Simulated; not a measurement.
Base system: ZnS in the zinc blende structure (space group F-43m, No. 216; a = 5.4435 Å). Axes: x, y, z lie along the cube axes.

All numbers come from Kohn–Sham DFT with the PBE functional, run with PAW and 420 eV plane waves, scalar-relativistic without spin-orbit coupling, earlier PAW set.

A first run, uniaxial strain ε_zz = +0.65 %, gives secant values C11 ≈ 96 GPa and C12 ≈ 55 GPa from its stress. A second run applies biaxial strain +2.45 %, plane normal [001], relaxed out of plane.

Task: What does linear elasticity predict for −ε⊥/ε∥ in the second run, and what does the run give?

Result: Linear elasticity: 2 C12/C11 = 1.15. The run gives 1.17; any difference comes from nonlinear terms at these strains and numerical noise.

Stability against distortions was not tested.
